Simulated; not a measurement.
## (CaTiO3)4/(KNbO3)4 cubic perovskite (001) superlattice on CaTiO3 (CaTiO3 and KNbO3 held in this type, which need not be the stable form; untilted, as the cell's symmetry holds it, where a distortion can lie lower; ending in P4mm with a mean c/a of 1.16, so no longer cubic)

A (001) superlattice of 4 unit cells of CaTiO3 and 4 of KNbO3 (both in the cubic perovskite type), in-plane lattice that of CaTiO3; the cell holds Ca4O24Ti4K4Nb4 (CaTiO3 and KNbO3 held in this type, which need not be the stable form; untilted, as the cell's symmetry holds it, where a distortion can lie lower; ending in P4mm with a mean c/a of 1.16, so no longer cubic).

Level of theory: PBE (plane waves to 420 eV, PAW). Spin–orbit coupling is left out; the runs are not spin-polarised. Its k-point mesh 10×10×1, Fermi–Dirac width 0.05 eV.

- period = 36.16 Å
- in-plane lattice vector = 3.882 Å
- strain of bulk KNbO3 held on this lattice, in plane and along the normal = -3.58 %, then +1.52 % (bulk reference only: in the relaxed superlattice the KNbO3 layers are stretched far more along the normal, into a polar, supertetragonal form with Nb close to five O atoms and far from the sixth; PBE tends to overstate such elongation)
- band offsets = not given, since the middle of a layer isn't like its bulk (the averaged potential bends, or planes rumple or pair)

```
CELL_PARAMETERS angstrom
      3.88221     0.00000     0.00000
      0.00000     3.88221     0.00000
      0.00000     0.00000    36.15924
ATOMIC_POSITIONS crystal
  Ca 0.00000 0.00000 0.01492
  O  0.50000 0.50000 0.01915
  Ti 0.50000 0.50000 0.07003
  O  0.50000 0.00000 0.07446
  O  0.00000 0.50000 0.07446
  Ca 0.00000 0.00000 0.12136
  O  0.50000 0.50000 0.12758
  Ti 0.50000 0.50000 0.17887
  O  0.50000 0.00000 0.18325
  O  0.00000 0.50000 0.18325
  Ca 0.00000 0.00000 0.22996
  O  0.50000 0.50000 0.23603
  Ti 0.50000 0.50000 0.28707
  O  0.50000 0.00000 0.29191
  O  0.00000 0.50000 0.29191
  Ca 0.00000 0.00000 0.34094
  O  0.50000 0.50000 0.34448
  Ti 0.50000 0.50000 0.39393
  O  0.50000 0.00000 0.39990
  O  0.00000 0.50000 0.39990
  K  0.00000 0.00000 0.45491
  O  0.50000 0.50000 0.47740
  Nb 0.50000 0.50000 0.52678
  O  0.50000 0.00000 0.53961
  O  0.00000 0.50000 0.53961
  K  0.00000 0.00000 0.59578
  O  0.50000 0.50000 0.61976
  Nb 0.50000 0.50000 0.66916
  O  0.50000 0.00000 0.68198
  O  0.00000 0.50000 0.68198
  K  0.00000 0.00000 0.73814
  O  0.50000 0.50000 0.76220
  Nb 0.50000 0.50000 0.81160
  O  0.50000 0.00000 0.82441
  O  0.00000 0.50000 0.82441
  K  0.00000 0.00000 0.88042
  O  0.50000 0.50000 0.90573
  Nb 0.50000 0.50000 0.95557
  O  0.50000 0.00000 0.96692
  O  0.00000 0.50000 0.96692
```
